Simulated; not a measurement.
**Cs2AgBiBr6: energy against strain**

Cs2AgBiBr6 (Fm-3m, 37.815 Å³/atom and stress up to 0.01 GPa in the relaxed cell) under an equal strain ε in the (001) plane with the normal axis free, as in a coherent film. PBE in a plane-wave DFT program (PAW, default set), 420 eV, 5×5×5 Γ-centred mesh, Fermi-Dirac smearing 0.05 eV; ions are relaxed, or left where forces stay under 0.02 eV/Å, within the symmetry of each cell. Against the start cell, which lies near the measured one, the relaxed cell differs by 6.7 % in volume; the values below rest on it.

Here s stands for strain and y for E less E0.

```csv
strain (%),E less E0 (meV/atom)
-3.00,?
-1.50,1.86
-0.75,0.43
0.00,0.00
0.75,0.42
1.50,1.54
```

Q: Fit y against s with a parabola, and predict the withheld value at s = -3.00.

A: Least squares gives y = 0.000 - 0.0867·s + 0.7556·s². Residuals (row less fit): 0.030, -0.060, 0.000, 0.060, -0.030; standard error 0.067 (degrees of freedom: 2). The quadratic coefficient over the volume, 0.7556 meV × 10⁴ × 0.1602 / 37.815 Å³, is the biaxial elastic modulus of this plane = 32 ± 1 GPa (± standard error of the fit, which holds the terms cut off). At the withheld row, y = 0.000 - 0.0867 × (-3.00) + 0.7556 × (-3.00)² = 7.060 meV/atom. The calculation gives 8.43 meV/atom, 1.370 meV/atom above the prediction (16.3 % of the range of y in the table). The row lies outside the fitted rows, so this is an extrapolation. From the scatter of the fitted rows alone, a prediction at this place has a standard error of 0.275 meV/atom, so the miss is 5.0 times that.

A polynomial of degree 3 through the 8 other runs of the series gives 8.29 there, so most of the miss is curvature that the fit leaves out. The primitive cell can neither tilt nor turn polar against its symmetry, as such crystals can under strain. The start is a measured cell from the literature; how it stands against other phases or cation orders wasn't checked. Spin-orbit coupling is left out, which can shift these values for the heavy elements here. Rows are the converged runs of the series near zero and its far end; series whose fitted rows scatter by over a few per cent of the range, as at a crossing or softening among them, aren't shown in this form, nor equations of state whose B0' disagrees with the runs' pressures. Most that stay on the fit to the last digits aren't either.
